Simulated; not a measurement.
## GeSe with two functionals

Start from GeSe in the GeS type structure (space group Pnma, No. 62; a = 10.9614 Å, b = 3.8757 Å, c = 4.4321 Å; layered, stacked along the Cartesian x axis).

(Cell as relaxed with PBE-D3(BJ).)

Levels (PAW): PBE-D3(BJ) (420 eV, without spin-orbit coupling); r2SCAN+rVV10 (500 eV, no spin-orbit coupling).

Each level relaxes its own structure.

```
quantity                             PBE-D3(BJ)   r2SCAN+rVV10
---------------  ------------------------------  -------------
volume per atom                        23.54 Å³       23.67 Å³
space group                       Pnma (No. 62)  Pnma (No. 62)
band gap                                0.73 eV        1.03 eV
gap character   indirect, 67 % → 17 % along Γ–Z    direct at Γ
```

PBE-D3(BJ)'s volume per atom lies 0.13 Å³ below r2SCAN+rVV10's (0.6 %); PBE-D3(BJ)'s band gap lies 0.295 eV below r2SCAN+rVV10's; they disagree on the gap character; the two agree on the space group. Neither level is exact; r2SCAN+rVV10 is the comparison here, not a measurement.

Stability against distortions was not tested. The D3 term's C6 switches between coordination references near this geometry, which can add small steps to energies.
